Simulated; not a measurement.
Given:

A slab with vacuum along the third vector:

```yaml
crystal:
  lattice:
    - [3.09287, 0.00000, 0.00000]
    - [0.00000, 4.69811, 0.00000]
    - [0.00000, 0.00000, 27.50000]
  atoms:
    - { symbol: F, position: [0.00000, 0.63714, 0.29299] }
    - { symbol: Mg, position: [0.50000, 0.51426, 0.32878] }
    - { symbol: F, position: [0.00000, 0.28058, 0.36008] }
    - { symbol: F, position: [0.50000, 0.79586, 0.38214] }
    - { symbol: Mg, position: [0.00000, 0.99977, 0.41451] }
    - { symbol: F, position: [0.50000, 0.20064, 0.44739] }
    - { symbol: F, position: [0.00000, 0.69988, 0.46703] }
    - { symbol: Mg, position: [0.50000, 0.50000, 0.50000] }
    - { symbol: F, position: [0.00000, 0.30012, 0.53297] }
    - { symbol: F, position: [0.50000, 0.79936, 0.55261] }
    - { symbol: Mg, position: [0.00000, 0.00023, 0.58549] }
    - { symbol: F, position: [0.50000, 0.20414, 0.61786] }
    - { symbol: F, position: [0.00000, 0.71942, 0.63992] }
    - { symbol: Mg, position: [0.50000, 0.48574, 0.67122] }
    - { symbol: F, position: [0.00000, 0.36286, 0.70701] }
```

Model: 15-atom slab, F10Mg5, 11.2 Å thick at the start, 8x6x1 mesh, Fermi-Dirac 0.025 eV, dipole correction, all atoms relaxed; start symmetry kept, larger cells not searched; no spin, no spin-orbit, no U.

### Question
Predict the surface energy (mean of both faces) from PBE.

### Answer
0.65 J/m^2

### Question
What is the computed ionisation potential (bulk valence edge below the top vacuum level) (PBE)?

### Answer
9.90 eV

### Question
Predict the gap of the slab on its k-mesh from PBE.

### Answer
6.39 eV

### Question
Give the highest filled level below the top vacuum level at the level PBE.

### Answer
9.48 eV
